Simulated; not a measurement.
Surface dipole of N on the unreconstructed (111) surface of fcc Ni, ferromagnetic against coverage, at the site 'hollow Ni-Ni-Ni over Ni at depth 2.0 Å', the lowest in the largest cell among the sites where it stayed whole and in place in three cells or more (slabs this thin don't tell apart sites within some 0.05 eV). Each cell holds one N; the change of the work function counts from the clean slab in the same cell, the adsorption energy from ½ N2(g) (no zero-point or thermal terms).

All values below come from PBE (plane waves to 420 eV, PAW).

Slabs of 4 planes (6.0 Å), the lower half held, dipole-corrected, Fermi-Dirac smearing 0.1 eV, no spin-orbit coupling.

| area an adsorbate A (Å²) | k-mesh | Δφ (eV) | E_ads (eV) | height (Å) | moment of the cell (μB) |
|---|---|---|---|---|---|
| 21.5 | 7x7 | 0.59 | -0.10 | 1.01 | 8.40 |
| 10.7 | 7x14 | 1.21 | 0.52 | 1.03 | 3.87 |
| 5.4 | 14x14 | 2.36 | 1.52 | 1.11 | 1.81 |

Problem. Work out the dipole that each adsorbate adds along the outward normal, from the Helmholtz relation, and say how it changes with coverage.

Solution. A sheet of dipoles p at n = 1/A per area shifts the vacuum level, Δφ = −e n p/ε₀, so p = −ε₀ A Δφ/e with ε₀ = 0.005526 e/(V·Å) and 1 e·Å = 4.803 D. A = 21.5 Å²: p = -0.070 e·Å = -0.34 D. A = 10.7 Å²: p = -0.072 e·Å = -0.34 D. A = 5.4 Å²: p = -0.070 e·Å = -0.34 D. The dipole points into the surface at the lowest coverage (positive end inward, raising the work function) and reaches 100 % of that size in the densest layer.

Topping's model of dipoles that weaken each other is not fitted: it wants three cells n × n with a clear dipole that keeps its sign and shrinks with coverage.

Binding. From the thinnest to the densest layer E_ads moves by 1.62 eV: binding is weaker in the densest layer. The k-meshes sample all three cells equally densely, but the slabs are thin, which leaves some hundredths of an eV open.
